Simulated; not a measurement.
Consider a 16-atom cell of AgIn(Se,S)2 started in the chalcopyrite structure, site fractions Se 0.500, S 0.500, short-range order +0.33 among the nearest mixed sites of the first mixed sublattice (0 is random, a negative value favours unlike neighbours), space group P-4 at the end, an ordered arrangement that its symmetry holds. Its start:

```yaml
crystal:
  lattice:
    - [6.06358, 0.00000, 0.00000]
    - [0.00000, 6.06358, 0.00000]
    - [0.00000, 0.00000, 11.79898]
  atoms:
    - { symbol: Ag, position: [0.00000, 0.00000, 0.01864] }
    - { symbol: Ag, position: [0.50000, 0.50000, 0.48136] }
    - { symbol: Ag, position: [0.00000, 0.50000, 0.25000] }
    - { symbol: Ag, position: [0.50000, 0.00000, 0.75000] }
    - { symbol: In, position: [0.00000, 0.00000, 0.48286] }
    - { symbol: In, position: [0.50000, 0.50000, 0.01714] }
    - { symbol: In, position: [0.50000, 0.00000, 0.25000] }
    - { symbol: In, position: [0.00000, 0.50000, 0.75000] }
    - { symbol: Se, position: [0.24679, 0.25024, 0.61611] }
    - { symbol: S, position: [0.74527, 0.75026, 0.13329] }
    - { symbol: Se, position: [0.75024, 0.25321, 0.88389] }
    - { symbol: S, position: [0.25026, 0.75473, 0.36671] }
    - { symbol: S, position: [0.25473, 0.24974, 0.13329] }
    - { symbol: Se, position: [0.75321, 0.74976, 0.61611] }
    - { symbol: S, position: [0.74974, 0.24527, 0.36671] }
    - { symbol: Se, position: [0.24976, 0.74679, 0.88389] }
```

Method: PBE (plane waves to 420 eV, PAW). No spin–orbit coupling; PBE gaps are too small against experiment. Its k-point mesh 4×4×2, Fermi–Dirac width 0.01 eV.

Task: Predict the alloy's volume, bond lengths and gap.

Result: 
```
Quantity                                                                                         Value
---------------------------------------------------------  -------------------------------------------
volume per atom                                                                               27.02 Å³
Ag–S bonds (within 1.22 times the sum of covalent radii)   2.580 Å on average, from 2.566 to 2.593 (8)
Ag–Se bonds (within 1.22 times the sum of covalent radii)  2.672 Å on average, from 2.657 to 2.686 (8)
In–Se bonds (within 1.22 times the sum of covalent radii)  2.633 Å on average, from 2.627 to 2.639 (8)
In–S bonds (within 1.22 times the sum of covalent radii)   2.522 Å on average, from 2.515 to 2.529 (8)
PBE gap over the mesh and listed points off it                                                 0.14 eV
```
